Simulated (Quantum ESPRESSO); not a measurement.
# Short convergence ladders for CaPb (P4mm, 2 atoms in the cell)

```
CaPb
1.0
    3.58447     0.00000     0.00000
    0.00000     3.58447     0.00000
    0.00000     0.00000     4.65065
Ca Pb
1 1
Direct
  0.00000   0.00000   0.01075
  0.50000   0.50000   0.50000
```

Base method: PBEsol, PseudoDojo standard norm-conserving (PBESOL) pseudopotentials (plane waves; Quantum ESPRESSO 7.5).

Base settings: ecutwfc = 70 Ry; occupations = smearing; smearing = gauss; degauss = 0.0073499 Ry; potentials = {Ca: Ca.upf, Pb: Pb.upf}; K_POINTS = automatic 5 5 4 0 0 0; conv_thr = 1e-10 Ry.

The count of work is k-points × plane waves × bands × iterations; it is no time. Core times come from one kind of shared machine, to one figure; runs under 30 s give none.

**The k-point mesh**

Only quantities that move along the ladder and can be compared are tabulated.

```tsv
K_POINTS	free energy less the last step's (meV/atom)	pressure (GPa)	largest difference of a force vector from the last step's (eV/Å)	count of work / last
automatic 2 2 1 0 0 0	182.49	-2.43	0.116	0.021
automatic 3 3 2 0 0 0	53.03	-1.18	0.083	0.048
automatic 4 4 3 0 0 0	141.96	-1.45	0.031	0.086
automatic 5 5 4 0 0 0	67.05	-1.52	0.017	0.14
automatic 6 6 5 0 0 0	0.18	-1.43	0.003	0.21
automatic 7 7 6 0 0 0	-1.37	-1.53	0.011	0.29
automatic 9 9 7 0 0 0	3.41	-1.62	0.006	0.43
automatic 12 12 9 0 0 0	0.00	-1.61	0.000	1.0
```

Coarsest K_POINTS that holds the free energy within 5 meV/atom: not settled: the last two steps still differ by 3.4 meV/atom, over half the tolerance, so the ladder does not show it.

Coarsest K_POINTS that holds the pressure within 0.1 GPa of the last step, with all finer ones: automatic 7 7 6 0 0 0, at 0.29 of the last step's count of work; the step before is off by 0.18 GPa.

**The k-point mesh at a smearing width of 0.3 eV**

In this ladder: degauss = 0.02205 Ry.

Only quantities that move along the ladder and can be compared are tabulated.

```tsv
K_POINTS	free energy less the last step's (meV/atom)	pressure (GPa)	largest difference of a force vector from the last step's (eV/Å)	count of work / last	core time / last (rough)
automatic 3 3 3 0 0 0	-29.85	-0.64	0.056	0.017	–
automatic 5 5 4 0 0 0	54.58	-1.41	0.007	0.046	–
automatic 7 7 5 0 0 0	-1.66	-1.46	0.007	0.068	–
automatic 10 10 8 0 0 0	4.11	-1.44	0.001	0.24	0.3
automatic 15 15 12 0 0 0	0.98	-1.52	0.001	0.57	0.7
automatic 18 18 14 0 0 0	0.00	-1.53	0.000	1.0	1
```

Coarsest K_POINTS that holds the forces within 0.01 eV/Å of the last step, with all finer ones: automatic 5 5 4 0 0 0, at 0.046 of the last step's count of work; the step before is off by 0.056 eV/Å.

Coarsest K_POINTS that holds the pressure within 0.2 GPa of the last step, with all finer ones: automatic 5 5 4 0 0 0, at 0.046 of the last step's count of work; the step before is off by 0.89 GPa.

Coarsest K_POINTS that holds the free energy within 2 meV/atom of the last step, with all finer ones: automatic 15 15 12 0 0 0; the step before is off by 4.1 meV/atom.

**The width of cold smearing**

In this ladder: smearing = cold; K_POINTS = automatic 8 8 7 0 0 0.

Narrow widths need finer meshes than wide ones, so the last steps can hold mesh noise.

Only quantities that move along the ladder and can be compared are tabulated; pressure and forces are left out, as mesh noise rules them at narrow widths.

```tsv
degauss	free energy less the last step's (meV/atom)
0.073499 Ry	26.08
0.036749 Ry	6.13
0.02205 Ry	-0.94
0.0073499 Ry	0.00
```

Widest degauss that holds the free energy within 5 meV/atom: not settled between 0.036749 Ry and 0.02205 Ry: the wider one is off by 6.1 meV/atom from the last step, too close to the tolerance given the mesh noise of a few meV/atom at the narrowest width.

On the base run: the starting cell comes from a database of computed structures (which also holds hypothetical and non-ambient phases and stackings), without a prior relaxation at this level. Its lattice was rescaled by up to half a per cent. One atom was moved a little off its site on purpose. Without a gap this mesh is coarse (it stands for a supercell whose shortest vector is 18 Å).

Left out of this page: 2 runs of the series outside the window shown, repeating another row's setting, or not comparable.
